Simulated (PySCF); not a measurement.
PySCF 2.14.0, CAM-B3LYP/def2-svp: Ca(F)(OH)(OH2)2 ([OH][Ca](<-[OH2])(<-[OH2])[F]), 10 atoms. The geometry is a generated start, not checked to be a minimum at this level.

- task = energy and gradient
- method = cam-b3lyp
- basis = def2-svp
- two-electron scheme = exact four-centre integrals
- mf.init_guess = minao (default)
- mf.DIIS = CDIIS (default)
- mf.diis_space = 8 (default)
- mf.grids.level = 3 (default)
- basis functions = 105
- grid points = 125976

```xyz
10

Ca    -0.0356     0.1534    -0.8472
F      1.7089     0.7978    -0.9743
O     -0.0267    -0.3310     1.1366
H      0.8879    -0.4439     1.4149
O     -0.5023     2.0774     0.0132
H      0.4033     2.3927    -0.1233
H     -0.3964     1.4523     0.7661
O     -0.6266    -1.8523    -0.8059
H     -0.4488    -1.5001     0.1302
H     -0.9637    -2.7464    -0.7104
```
Charge 0, spin multiplicity 1.

The reference run uses exact four-centre integrals. Each setting ran once; only counts and results are compared.

Settings tried, all else as in the reference:
- mol.max_memory = 200 MB, mf.direct_scf_tol = 1e-08, mf.conv_tol = 1e-06 Hartree
- mol.max_memory = 200 MB, mf.direct_scf_tol = 1e-10
- mol.max_memory = 200 MB, mf.direct_scf_tol = 1e-09
- mol.max_memory = 200 MB, mf.direct_scf_tol = 1e-07, mf.conv_tol = 1e-06 Hartree

Q: Sort the settings: which keep to the reference within 1.0 meV/atom in energy, 10 meV/Å in forces (largest component), and which don't?

A: Within it: mol.max_memory = 200 MB, mf.direct_scf_tol = 1e-10; mol.max_memory = 200 MB, mf.direct_scf_tol = 1e-09; mol.max_memory = 200 MB, mf.direct_scf_tol = 1e-07, mf.conv_tol = 1e-06 Hartree; mol.max_memory = 200 MB, mf.direct_scf_tol = 1e-08, mf.conv_tol = 1e-06 Hartree. No setting lies outside.

```tsv
setting	energy against the reference	difference in forces (largest component)
mol.max_memory = 200 MB, mf.direct_scf_tol = 1e-10	under 0.001 meV/atom	under 0.001 meV/Å
mol.max_memory = 200 MB, mf.direct_scf_tol = 1e-09	under 0.001 meV/atom	under 0.001 meV/Å
mol.max_memory = 200 MB, mf.direct_scf_tol = 1e-07, mf.conv_tol = 1e-06 Hartree	+0.0045 meV/atom	3.9 meV/Å
mol.max_memory = 200 MB, mf.direct_scf_tol = 1e-08, mf.conv_tol = 1e-06 Hartree	under 0.001 meV/atom	4.0 meV/Å
```

Total energies are compared; such shifts often cancel in part in energy differences. The small max_memory forces a direct SCF, where direct_scf_tol acts; the reference holds its integrals in memory. Also tried and not ranked: mol.max_memory = 200 MB, mf.direct_scf_tol = 1e-08 (ended without SCF convergence in 50 cycles); mol.max_memory = 200 MB, mf.direct_scf_tol = 1e-11 (same energy as a listed run); mol.max_memory = 200 MB, mf.direct_scf_tol = 1e-12 (same energy as a listed run); mol.max_memory = 200 MB (same energy as a listed run); mol.max_memory = 200 MB, mf.direct_scf_tol = 1e-06, mf.conv_tol = 1e-06 Hartree (ended without SCF convergence in 50 cycles). The tolerance is a choice made for this comparison.
